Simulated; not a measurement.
ZnTe (R3m), PBE with spin-orbit coupling, rigid bands: Condition of this run: biaxial stress in (111) of -1.4 GPa (compression positive) (the target of the relaxation). band gap 0.91 eV, N_c = 6.22e17 cm⁻³ and N_v = 5.65e18 cm⁻³ at 300 K, direction-averaged conductivity masses of 0.0896 mₑ (electrons) and 0.357 mₑ (holes). Take k_BT = 0.02585 eV.

Find the intrinsic carrier density and the intrinsic Fermi level.

n_i = √(N_c N_v) exp(−E_g/2k_BT) = 1.87e18 × exp(−17.60) = 4.3e10 cm⁻³. The level lies (k_BT/2) ln(N_v/N_c) = 29 meV from mid-gap (positive towards the conduction band). Each 0.1 eV added to the gap lowers n_i by a factor of 6.9.

What thermal injection velocity √(2k_BT/πm) limits a ballistic channel?

1.80e7 cm/s for electrons and 9.00e6 cm/s for holes, a ratio of √(m_h/m_e) = 2.00, for dilute carriers and direction-averaged masses. Under this stress the holes are much lighter along [111] than in the (111) plane, so their limit in a real channel depends on its direction.

Rigid, parabolic bands with the computed gap; masses take one relaxation time for all states. Geometry: cell and atoms relaxed with PBEsol.
